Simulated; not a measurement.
A set of cells, compared by their band gap.

Cell A: C (diamond, Fd-3m), 2 atoms in the cell, k-point mesh 16×16×16 on the run's own vectors.
```yaml
crystal:
  lattice:
    - [0.00000, 1.77853, 1.77853]
    - [1.77853, 0.00000, 1.77853]
    - [1.77853, 1.77853, 0.00000]
  atoms:
    - { symbol: C, position: [0.00000, 0.00000, 0.00000] }
    - { symbol: C, position: [0.25000, 0.25000, 0.25000] }
```

Cell B: C (graphite, P6₃/mmc), 4 atoms in the cell, k-point mesh 18×18×6 on the run's own vectors.
Space group P6₃/mmc (No. 194); a = b = 2.465 Å, c = 6.731 Å, α = β = 90.00°, γ = 120.00°

| atom | site | symmetry | x | y | z |
|---|---|---|---|---|---|
| C | 2b | -6m2 | 0.0000 | 0.0000 | 0.2500 |
| C | 2c | -6m2 | 0.3333 | 0.6667 | 0.2500 |

Computed with an electronic-structure code (plane waves, PAW), its PAW set soft_1, cutoff 420 eV, 500 eV for r2SCAN. The structures are at rest with PBE+D3(BJ); other levels are single points on them. Neutral cells; Fermi-Dirac smearing of at most 0.05 eV in the solids, energies taken to zero width. The lattices are those relaxed with PBE+D3(BJ), so at other levels the solids can be strained, which adds to the spread. A dispersion term ran beside these levels; it doesn't touch the electrons. Gaps are highest filled to lowest empty Kohn-Sham level on the run's k-point mesh, states of defects and surfaces included; edges off the mesh make the true gap smaller, and under 0.08 eV counts as none.

**Question.** Predict the band gap (eV) of each cell with r2SCAN.

**Answer.** 
```
system           r2SCAN
------  ---------------
A       4.37 (indirect)
B                  none
```

With r2SCAN the value of A exceeds that of B by 4.37 eV.

**Question.** How do the other levels compare?

**Answer.** 
```csv
cell,PBE
A,4.16 (indirect)
B,none
```

With PBE the value of A exceeds that of B by 4.16 eV.

The program is a first-principles code.
